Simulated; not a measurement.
# Thickness series in Pb

The parent structure is Pb in the fcc (Cu type) structure (space group Fm-3m, No. 225).

```
CELL_PARAMETERS angstrom
      0.00000     2.51706     2.51706
      2.51706     0.00000     2.51706
      2.51706     2.51706     0.00000
ATOMIC_POSITIONS crystal
  Pb 0.00000 0.00000 0.00000
```

Cartesian axes are those of the cell as printed.

Free-standing slabs (1 atom(s) a layer) normal to [111] with 15 Å of vacuum; in-plane cell held at bulk.

Calculations: Kohn–Sham DFT with the PBE functional, run with PAW and 420 eV plane waves, no spin-orbit coupling, earlier PAW set.

Notes on the quantities. excess energy per area of both faces: slab less bulk energy over the cell's area: twice a surface energy; uncertain by up to 0.1 J/m²; layer's space group: with vacuum.

| variant | excess energy per area of both faces | thickness between the outermost nuclei | shortest interatomic distance | layer's space group |
|---|---|---|---|---|
| base | – | – | 3.560 Å | – |
| 1 layer | – | – | 3.560 Å | P6/mmm (No. 191) |
| 2 layers | 0.41 J/m² | 2.63 Å | (withheld) | P-3m1 (No. 164) |
| 3 layers | 0.65 J/m² | 5.56 Å | 3.457 Å | P-3m1 (No. 164) |
| 4 layers | 0.49 J/m² | 8.54 Å | 3.464 Å | P-3m1 (No. 164) |
| 5 layers | (withheld) | 11.29 Å | 3.410 Å | P-3m1 (No. 164) |
| 6 layers | 0.5 J/m² | 14.41 Å | 3.446 Å | P-3m1 (No. 164) |
| 7 layers | 0.5 J/m² | 17.10 Å | 3.409 Å | P-3m1 (No. 164) |

Problem. Complete the table.

Solution. 
- 2 layers, shortest interatomic distance: 3.339 Å
- 5 layers, excess energy per area of both faces: 0.6 J/m²

The excess energy carries the mismatch between the slab's and the bulk's meshes. No phonon test of stability was made.
